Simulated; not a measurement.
Start of a relaxation of fcc La (0 0 1) on Si0.75Ge0.25, ordered (0 0 1) (film strained to the substrate, faces as cut), prepared with a machine-learned potential:

```yaml
crystal:
  lattice:
    - [5.53257, 0.00000, -0.10640]
    - [0.00000, 5.53278, 0.20687]
    - [-2.33748, 1.90098, 24.09305]
  atoms:
    - { symbol: Ge, position: [0.06897, 0.07253, 0.19149] }
    - { symbol: Si, position: [0.57138, 0.57217, 0.19233] }
    - { symbol: Si, position: [0.73411, 0.40688, 0.01504] }
    - { symbol: Si, position: [0.22634, 0.90251, 0.01472] }
    - { symbol: Ge, position: [0.51007, 0.12433, 0.07761] }
    - { symbol: Si, position: [0.00927, 0.62609, 0.07451] }
    - { symbol: Si, position: [0.28957, 0.36118, 0.13354] }
    - { symbol: Si, position: [0.79360, 0.83794, 0.13339] }
    - { symbol: Ge, position: [0.18288, 0.96533, 0.42366] }
    - { symbol: Si, position: [0.68249, 0.46567, 0.42265] }
    - { symbol: Si, position: [0.84991, 0.30126, 0.24968] }
    - { symbol: Si, position: [0.35075, 0.78839, 0.24944] }
    - { symbol: Ge, position: [0.62687, 0.01956, 0.30740] }
    - { symbol: Si, position: [0.12788, 0.51944, 0.30752] }
    - { symbol: Si, position: [0.40716, 0.24825, 0.36534] }
    - { symbol: Si, position: [0.90583, 0.73596, 0.36525] }
    - { symbol: Si, position: [0.96238, 0.19767, 0.48142] }
    - { symbol: Si, position: [0.45902, 0.67397, 0.48149] }
    - { symbol: Ge, position: [0.73703, 0.90854, 0.53774] }
    - { symbol: Si, position: [0.23844, 0.40656, 0.54062] }
    - { symbol: Si, position: [0.51065, 0.12509, 0.60050] }
    - { symbol: Si, position: [0.01896, 0.62065, 0.60056] }
    - { symbol: La, position: [0.59219, 0.03769, 0.75323] }
    - { symbol: La, position: [0.09389, 0.53701, 0.75320] }
    - { symbol: La, position: [0.03695, 0.09840, 0.64735] }
    - { symbol: La, position: [0.54112, 0.59995, 0.64727] }
    - { symbol: La, position: [0.70495, 0.92815, 0.96878] }
    - { symbol: La, position: [0.20790, 0.42552, 0.96879] }
    - { symbol: La, position: [0.15097, 0.97688, 0.86399] }
    - { symbol: La, position: [0.65269, 0.47763, 0.86419] }
```

Method: PBE (plane waves to 420 eV, PAW). Spin–orbit coupling is left out; the runs are not spin-polarised. Its k-point mesh 6×6×1, Fermi–Dirac width 0.05 eV.

Held fixed: cell quantities a, b, gamma; free forces relaxed under 0.04 eV/Å.

### Question
What does it relax into, and how much energy is released?

### Answer
The energy falls by 0.163 eV, and the end has space group C2.

```yaml
crystal:
  lattice:
    - [5.53265, -0.00015, -0.10224]
    - [-0.00007, 5.53292, 0.20320]
    - [-2.33146, 1.90847, 23.46683]
  atoms:
    - { symbol: Ge, position: [0.06554, 0.07471, 0.18906] }
    - { symbol: Si, position: [0.56584, 0.57439, 0.18971] }
    - { symbol: Si, position: [0.73220, 0.41818, 0.00884] }
    - { symbol: Si, position: [0.21916, 0.91102, 0.00882] }
    - { symbol: Ge, position: [0.50702, 0.13327, 0.07213] }
    - { symbol: Si, position: [0.00634, 0.63392, 0.07084] }
    - { symbol: Si, position: [0.28559, 0.36309, 0.13041] }
    - { symbol: Si, position: [0.78662, 0.84523, 0.13042] }
    - { symbol: Ge, position: [0.18406, 0.95604, 0.42647] }
    - { symbol: Si, position: [0.68381, 0.45636, 0.42582] }
    - { symbol: Si, position: [0.84566, 0.30088, 0.24856] }
    - { symbol: Si, position: [0.34486, 0.78904, 0.24857] }
    - { symbol: Ge, position: [0.62480, 0.01541, 0.30777] }
    - { symbol: Si, position: [0.12481, 0.51540, 0.30776] }
    - { symbol: Si, position: [0.40395, 0.24172, 0.36690] }
    - { symbol: Si, position: [0.90478, 0.72987, 0.36689] }
    - { symbol: Si, position: [0.96387, 0.18565, 0.48506] }
    - { symbol: Si, position: [0.46285, 0.66785, 0.48503] }
    - { symbol: Ge, position: [0.74232, 0.89769, 0.54342] }
    - { symbol: Si, position: [0.24313, 0.39703, 0.54469] }
    - { symbol: Si, position: [0.51761, 0.11966, 0.60665] }
    - { symbol: Si, position: [0.03066, 0.61246, 0.60665] }
    - { symbol: La, position: [0.59450, 0.04469, 0.75462] }
    - { symbol: La, position: [0.10192, 0.53920, 0.75467] }
    - { symbol: La, position: [0.04358, 0.09041, 0.65353] }
    - { symbol: La, position: [0.55137, 0.59472, 0.65354] }
    - { symbol: La, position: [0.69827, 0.94020, 0.96203] }
    - { symbol: La, position: [0.20615, 0.43590, 0.96205] }
    - { symbol: La, position: [0.14774, 0.98593, 0.86090] }
    - { symbol: La, position: [0.65524, 0.49128, 0.86093] }
```
